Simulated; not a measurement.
Worked example: self-consistent single point of NbVCr (Imma, 6 atoms in the cell) in the unnamed code

Computed with PBEsol, PAW files made with PBE (plane waves; the unnamed code).

Input as run:

Unnamed-code input:
```yaml
crystal:
  lattice:
    - [-2.46241500, 2.52026500, 3.50740500]
    - [2.46241500, -2.52026500, 3.50740500]
    - [2.46241500, 2.52026500, -3.50740500]
  atoms:
    - { symbol: Nb, position: [0.12626000, 0.37626000, 0.75000000] }
    - { symbol: Nb, position: [0.87374000, 0.62374000, 0.25000000] }
    - { symbol: V, position: [0.50000000, 0.00000000, 0.50000000] }
    - { symbol: V, position: [0.00000000, 0.00000000, 0.00000000] }
    - { symbol: Cr, position: [0.50000000, 0.00000000, 0.00000000] }
    - { symbol: Cr, position: [0.50000000, 0.50000000, 0.50000000] }
basis:
  ecutwfc: 420.0
kpoints:
  mp_grid:
    grid: [5, 5, 5]
hamiltonian:
  xc: pbesol
  pseudopotentials:
    paw: { folder: ./paw }
    kind: paw
scf:
  occupations:
    method: fermi_dirac
    width: 0.1
output:
  forces: true
  eigenvalues: true
  stress: true
```

The program printed (abridged):

```
WARN dft: RAYON_NUM_THREADS=1 ignored (pool sized by the plan → 1); use --threads N
Pseudopotentials: kind: paw
Pseudopotential: Nb, paw, valence charge 13
Pseudopotential: V, paw, valence charge 13
Pseudopotential: Cr, paw, valence charge 14
Crystal: 6 atoms, lattice volume = 87.067 Å³
Basis set: ecut = 420 eV, 1715 PW (Γ), exchange–correlation on 72×72×72 points (8 copies of the dense FFT grid, shifted against one another)
Bands: 48, of which v1, the nominal top of the filled ones, is band 40 counted from 1 (39 counted from 0)
Symmetry: 8 space group operations
Space group: Imma (ITA 74), of the structure as read, at distance tolerance 4.4e-5 Å
k-points: 27 of 125
PAW frozen core: Nb, regenerated for the run's functional, and the local potential with it
PAW frozen core: V, regenerated for the run's functional, and the local potential with it
PAW frozen core: Cr, regenerated for the run's functional, and the local potential with it
Initial density: superposition of atomic densities (chi_scale 0.1, normalization cell, long waves kept (reshape's long-wave potential 0.00 eV rms))
Initial wavefunctions: pseudopotential atomic-orbital guess
Eigensolver: davidson
Functional: x = pbesol(κ = 0.804, μ = 0.12345679012345678), c = pbesol(β = 0.046)
SCF iter   1: F=—  HF=-21473.665814 eV  |F-HF|=—  |Δ(HF+E_count)|=         —  Δρ=3.09e-1  dr2=1.28e2  ethr=3.10e-3  ⟨swp⟩=5.2  Hψ=4291  notcnv=0
all-band conjugate gradients solve this SCF's bands
preconditioner: auto → Kerker (q_TF=auto, 2.690 Å⁻¹)
SCF iter   2: F=—  HF=-21462.767320 eV  |F-HF|=—  |Δ(HF+E_count)|=    1.09e1  Δρ=1.12e-1  dr2=2.03e1  ethr=3.10e-3  ⟨swp⟩=4.1  Hψ=3203  notcnv=0
SCF iter   3: F=—  HF=-21460.573286 eV  |F-HF|=—  |Δ(HF+E_count)|=    2.19e0  Δρ=3.57e-2  dr2=1.38e0  ethr=3.10e-3  ⟨swp⟩=4.4  Hψ=2945  notcnv=0
SCF iter   4: F=—  HF=-21460.521560 eV  |F-HF|=—  |Δ(HF+E_count)|=   5.17e-2  Δρ=2.09e-2  dr2=5.12e-1  ethr=1.73e-3  ⟨swp⟩=3.6  Hψ=2024  notcnv=0
SCF iter   5: F=—  HF=-21460.486272 eV  |F-HF|=—  |Δ(HF+E_count)|=   3.53e-2  Δρ=2.21e-3  dr2=5.08e-3  ethr=6.40e-4  ⟨swp⟩=2.3  Hψ=1636  notcnv=0
SCF iter   6: F=—  HF=-21460.486329 eV  |F-HF|=—  |Δ(HF+E_count)|=   5.76e-5  Δρ=1.67e-3  dr2=3.07e-3  ethr=6.35e-6  ⟨swp⟩=2.0  Hψ=1726  notcnv=0
SCF iter   7: F=—  HF=-21460.486160 eV  |F-HF|=—  |Δ(HF+E_count)|=   1.70e-4  Δρ=3.46e-4  dr2=1.14e-4  ethr=3.83e-6  ⟨swp⟩=1.4  Hψ=1321  notcnv=0
SCF iter   8: F=—  HF=-21460.486147 eV  |F-HF|=—  |Δ(HF+E_count)|=   1.29e-5  Δρ=1.48e-4  dr2=2.59e-5  ethr=1.42e-7  ⟨swp⟩=2.0  Hψ=1660  notcnv=0
SCF iter   9: F=—  HF=-21460.486148 eV  |F-HF|=—  |Δ(HF+E_count)|=   1.66e-6  Δρ=2.90e-5  dr2=9.84e-7  ethr=3.24e-8  ⟨swp⟩=1.8  Hψ=1382  notcnv=0
SCF iter  10: F=-21460.486148 eV  HF=-21460.486148 eV  |F-HF|=3.02e-8  |Δ(HF+E_count)|=   8.57e-8  Δρ=7.03e-6  dr2=4.13e-8  ethr=1.25e-10  ⟨swp⟩=6.8  Hψ=5153  notcnv=0
SCF 1 converged in 10 iterations: F = -21460.486148 eV  dr2 = 4.13e-8
SCF converged after 10 iterations
Free energy (F): -21460.486148 eV
Harris-Foulkes:  -21460.486148 eV  (|F-HF|=3.02e-8)
Internal energy: -21460.366381 eV  (E = F + TS)
E sigma→0 (E₀):  -21460.426265 eV
Entropy (-TS):   -0.119767 eV (-19.961 meV/atom)
Fermi energy:    17.464486 eV
--- Per-component energies (eV) ---
  E_band       = -746.658962
  E_kinetic    = 1940.016391
  E_local      = -5931.139936  (includes V_loc(G=0)·N_el)
  E_nonlocal   = 441.597982
  E_hartree    = 2492.374423
  E_xc         = -789.080498
  E_vxc        = -986.067676  (∫ρ·V_xc dr)
  E_paw        = -10629.312914  (= ΣΔE_a)
  E_vpaw       = -1195.814988  (= ΣTr[D̂ρ^β])
  E_aug_tail   = 0.003826  (compensation charges beyond the density's cutoff)
  E_ewald      = -8985.822432
  E_core_change = 0.996777  (= ΣΔE_core)
  E_smearing   = -0.119767  (= −TS)
  E_closure    = -0.000000  (closes the sum)
  Σ components = -21460.486148   (vs F -21460.486148, Δ=0.00e0)
--- Forces (eV/Å), atoms counted from 1 ---
  atom   1  Nb     0.00000000     0.00000000     0.01173453
  atom   2  Nb     0.00000000     0.00000000    -0.01173453
  atom   3  V      0.00000000     0.00000000     0.00000000
  atom   4  V      0.00000000    -0.00000000     0.00000000
  atom   5  Cr    -0.00000000     0.00000000     0.00000000
  atom   6  Cr    -0.00000000     0.00000000     0.00000000
  max |Σ_I F_I| component: 1.73e-18 eV/Å
--- Stress (GPa, compression-positive) ---
       -5.409671       0.000000       0.000000
        0.000000      -5.808413       0.000000
        0.000000       0.000000      -5.602343
  P = ⅓ Tr σ = -5.6068 GPa (-56.068 kbar)
  The stress holds the Pulay correction. Without it, at fixed plane waves, as pw.x and ABINIT print it: P = -5.6857 GPa
--- Band table (eV; the first three rows and the last of 27) ---
  k-point 0: bands = ["-53.6195", "-53.5263", "-46.0446", "-45.9268", "-37.0160", "-36.9160", "-25.4098", "-25.1004", "-25.0893", "-25.0097", "-25.0040", "-24.7486", "-20.3487", "-19.9883", "-19.9870", "-19.9123", "-19.8967", "-19.5722", "-13.2005", [...]
  k-point 1: bands = ["-53.6106", "-53.5352", "-46.0337", "-45.9384", "-37.0070", "-36.9257", "-25.3466", "-25.0881", "-25.0788", "-25.0146", "-25.0103", "-24.8111", "-20.2807", "-19.9860", "-19.9810", "-19.9248", "-19.9090", "-19.6517", "-13.2109", [...]
  k-point 2: bands = ["-53.5873", "-53.5585", "-46.0048", "-45.9684", "-36.9825", "-36.9512", "-25.1815", "-25.0598", "-25.0561", "-25.0309", "-25.0271", "-24.9743", "-20.0972", "-19.9787", "-19.9719", "-19.9443", "-19.9329", "-19.8540", "-13.2338", [...]
  k-point 26: bands = ["-53.6099", "-53.5353", "-46.0469", "-45.9271", "-36.9695", "-36.9645", "-25.3276", "-25.0673", "-25.0646", "-25.0072", "-25.0067", "-24.8117", "-20.3780", "-20.0265", "-20.0100", "-19.9300", "-19.9067", "-19.5747", [...]
```

The run converged in 10 iterations.

The starting cell comes from a database of computed structures (which also holds hypothetical and non-ambient phases and stackings), without a prior relaxation at this level. Spin polarisation is off. With a pressure of about -6 GPa the cell is away from its equilibrium volume at this level. The unnamed code's pressure includes its estimate of the finite-basis (Pulay) stress.
